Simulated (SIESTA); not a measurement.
## SIESTA run on a (110) slab of CaCl2 (cut from a parent of space group no. 58; 12 atoms in the cell): self-consistent single point

Computed with GGA PBEsol, numerical atomic orbitals DZP, PseudoDojo PBEsol standard norm-conserving potentials (rewritten from UPF to PSML) in SIESTA.

Input:

```
# files in the folder: Ca.psml Cl.psml (PseudoDojo PBEsol standard)
SystemName  CaCl2
SystemLabel siesta

NumberOfAtoms                12
NumberOfSpecies              2
%block ChemicalSpeciesLabel
  1 20 Ca
  2 17 Cl
%endblock ChemicalSpeciesLabel
LatticeConstant              4.191326 Ang
%block LatticeVectors
     1.000000000    0.000000000    0.000000000
     0.000000000    2.162201175    0.000000000
     0.000000000    0.000000000    5.271483774
%endblock LatticeVectors
AtomicCoordinatesFormat      Ang
%block AtomicCoordinatesAndAtomicSpecies
     2.095663000    2.539200948    8.782301398  1
     0.000000000    7.070445948    8.782301398  1
     2.095663000    5.292312910    8.976114414  2
     2.095663000    8.848588049    8.588620950  2
     0.000000000    2.388464552   10.564598995  2
     0.000000000    2.689946407    7.000003802  2
     2.095663000    7.179884577   13.312205602  1
     0.000000000    2.648639577   13.312205602  1
     2.095663000    0.870497477   13.505996522  2
     2.095663000    4.426772615   13.118503059  2
     0.000000000    7.029139119   15.094503198  2
     0.000000000    7.330630036   11.529908005  2
%endblock AtomicCoordinatesAndAtomicSpecies

XC.functional                GGA
XC.authors                   PBEsol
PAO.BasisSize                DZP
PAO.EnergyShift              0.01 Ry
MeshCutoff                   350 Ry
%block kgrid.MonkhorstPack
    4   0   0  0.0
    0   2   0  0.0
    0   0   1  0.0
%endblock kgrid.MonkhorstPack
OccupationFunction           FD
ElectronicTemperature        0.05 eV

MaxSCFIterations             150
SCF.Mixer.Method             Pulay
SCF.Mixer.Weight             0.2
SCF.Mixer.History            8
SCF.DM.Tolerance             1.0E-04
Diag.ParallelOverK           true
WriteForces                  true
```

Output, abridged:

```
reinit: Reading from file input.fdf

reinit: System Name: CaCl2
reinit: System Label: siesta

coor:   Atomic-coordinates input format  =     Cartesian coordinates
coor:                                          (in Angstroms)

siesta: Atomic coordinates (Bohr) and species
siesta:      3.96023   4.79839  16.59614  1        1
siesta:      0.00000  13.36121  16.59614  1        2
siesta:      3.96023  10.00102  16.96240  2        3
siesta:      3.96023  16.72141  16.23014  2        4
siesta:      0.00000   4.51354  19.96420  2        5
siesta:      0.00000   5.08326  13.22809  2        6
siesta:      3.96023  13.56802  25.15642  1        7
siesta:      0.00000   5.00520  25.15642  1        8
siesta:      3.96023   1.64500  25.52263  2        9
siesta:      3.96023   8.36539  24.79038  2       10
siesta:      0.00000  13.28315  28.52448  2       11
siesta:      0.00000  13.85288  21.78837  2       12

siesta: System type = slab

initatomlists: Number of atoms, orbitals, and projectors:     12   140   216

siesta: ******************** Simulation parameters ****************************
redata: Spin configuration                          = none
redata: Time-Reversal Symmetry                      = T
redata: Number of Atomic Species                    =        2
redata: Mesh Cutoff                                 =   350.0000 Ry
redata: Net charge of the system                    =     0.0000 |e|
redata: Min. number of SCF Iter                     =        0
redata: Max. number of SCF Iter                     =      150
redata: SCF convergence failure will abort job
redata: SCF mix quantity                            = Hamiltonian
redata: Mix DM or H after convergence               =   F
redata: Recompute H after scf cycle                 =   F
redata: Mix DM in first SCF step                    =   T
redata: No kicks to SCF
redata: DM Mixing Weight for Kicks                  =     0.5000
   [... lines left out ...]
diag: Parallel distribution                         =     1 x     1
diag: Used triangular part                          = Lower
diag: Absolute tolerance                            =  0.100E-15
diag: Orthogonalization factor                      =  0.100E-05
diag: Memory factor                                 =  1.0000

superc: Internal auxiliary supercell:     5 x     3 x     1  =      15
superc: Number of atoms, orbitals, and projectors:    180   2100   3240

                        Single-point calculation

superc: Internal auxiliary supercell:     5 x     3 x     1  =      15
superc: Number of atoms, orbitals, and projectors:    180   2100   3240

outcell: Unit cell vectors (Ang):
        4.191326    0.000000    0.000000
        0.000000    9.062490    0.000000
        0.000000    0.000000   22.094507

outcell: Cell vector modules (Ang)   :    4.191326    9.062490   22.094507
outcell: Cell angles (23,13,12) (deg):     90.0000     90.0000     90.0000
outcell: Cell volume (Ang**3)        :    839.2344
new_DM -- step:     1
Initializing Density Matrix...

Attempting to read DM from file... Failed...
DM filled with atomic data:

InitMesh: MESH = 48 x 108 x 250 = 1296000
InitMesh: Mesh cutoff (required, used) =   350.000   353.845 Ry

stepf: Fermi-Dirac step function
        iscf     Eharris(eV)        E_KS(eV)     FreeEng(eV)     dDmax    Ef(eV) dHmax(eV)
   scf:    1    -7788.972861    -7780.004244    -7780.004244  1.765226 -5.137831  4.828457
   scf:    2    -7781.178635    -7780.623586    -7780.623586  0.078535 -5.660670  3.423668
   scf:    3    -7781.282486    -7781.057600    -7781.057600  0.127420 -3.554651  0.680974
   scf:    4    -7781.091722    -7781.080239    -7781.080239  0.040090 -3.795084  0.293521
   scf:    5    -7781.083643    -7781.082179    -7781.082179  0.003046 -3.875178  0.094622
   scf:    6    -7781.083188    -7781.082820    -7781.082820  0.003024 -3.910429  0.010933
   scf:    7    -7781.082868    -7781.082847    -7781.082847  0.000821 -3.907768  0.004994
   scf:    8    -7781.082859    -7781.082854    -7781.082854  0.000672 -3.909208  0.003583
   scf:    9    -7781.082855    -7781.082854    -7781.082854  0.000160 -3.907294  0.000580
   scf:   10    -7781.082854    -7781.082854    -7781.082854  0.000046 -3.907255  0.000331
SCF Convergence by DM+H criterion
max |DM_out - DM_in|         :     0.0000456678
max |H_out - H_in|      (eV) :     0.0003313226
SCF cycle converged after 10 iterations

Using DM_out to compute the final energy and forces

siesta: E_KS(eV) =            -7781.0829

siesta: E_KS - E_eggbox =     -7781.0829

siesta: Atomic forces (eV/Ang):
     1   -0.000000    0.070175   -0.666778
     2    0.000000   -0.010075    0.548569
     3    0.000000    0.350814   -0.081687
     4   -0.000000   -0.401577   -0.162755
     5    0.000000   -0.056479    0.302108
     6   -0.000000    0.009976    0.496498
     7   -0.000000   -0.069967    0.666849
     8   -0.000000    0.010178   -0.548459
     9   -0.000000    0.402653    0.162584
    10   -0.000000   -0.351619    0.081898
    11    0.000000   -0.009844   -0.497178
    12    0.000000    0.056610   -0.301489
   Tot    0.000000    0.000844    0.000159
   Max    0.666849
   Res    0.279876    sqrt( Sum f_i^2 / 3N )
   Max    0.666849    constrained

Stress tensor Voigt[x,y,z,yz,xz,xy] (kbar):        4.52        4.62        4.99       -0.46        0.00       -0.00
(Free)E + p*V (eV/cell)    -7783.5498
Target enthalpy (eV/cell)    -7781.0829

siesta: Program's energy decomposition (eV):
siesta: Ebs     =     -1752.904813
siesta: Eions   =     12981.601578
siesta: Ena     =      3392.168559
siesta: Ekin    =      2652.460021
siesta: Enl     =       851.603211
siesta: Eso     =         0.000000
siesta: Edftu   =         0.000000
siesta: DEna    =        64.298045
siesta: DUscf   =         2.700828
siesta: DUext   =         0.000000
siesta: Ex      =     -1622.670671
siesta: Ec      =      -140.041269
siesta: Exc     =     -1762.711940
siesta: Eharris =     -7781.082854
siesta: Etot    =     -7781.082854
siesta: FreeEng =     -7781.082854

siesta: Atomic forces (eV/Ang):
siesta:      1   -0.000000    0.070175   -0.666778
siesta:      2    0.000000   -0.010075    0.548569
siesta:      3    0.000000    0.350814   -0.081687
siesta:      4   -0.000000   -0.401577   -0.162755
siesta:      5    0.000000   -0.056479    0.302108
siesta:      6   -0.000000    0.009976    0.496498
siesta:      7   -0.000000   -0.069967    0.666849
siesta:      8   -0.000000    0.010178   -0.548459
siesta:      9   -0.000000    0.402653    0.162584
siesta:     10   -0.000000   -0.351619    0.081898
siesta:     11    0.000000   -0.009844   -0.497178
siesta:     12    0.000000    0.056610   -0.301489
siesta: ----------------------------------------
siesta:    Tot    0.000000    0.000844    0.000159

siesta: Stress tensor (static) (eV/Ang**3):
siesta:     0.002824   -0.000000    0.000000
siesta:    -0.000000    0.002881   -0.000289
siesta:     0.000000   -0.000289    0.003114

siesta: Cell volume =        839.234439 Ang**3

siesta: Pressure (static):
siesta:                Solid            Molecule  Units
siesta:          -0.00003202         -0.00000746  Ry/Bohr**3
siesta:          -0.00293953         -0.00068510  eV/Ang**3
siesta:          -4.70964485         -1.09764395  kBar

siesta: Electric dipole (a.u.)  =   -0.000000   -0.000000   -0.000166
siesta: Electric dipole (Debye) =   -0.000000   -0.000000   -0.000422
```

The run converged in 10 iterations.

The starting cell comes from a database of computed structures (which also holds hypothetical and non-ambient phases and stackings), without a prior relaxation at this level. The slab is cut from that crystal, and its faces are unrelaxed. Its lattice was rescaled by up to half a per cent. Spin polarisation is off, though cut faces can carry moments; a gap of a slab can lie between surface states. Values carry the incompleteness of an atom-centred basis.

Cost on one core of a shared machine: roughly 50 s.
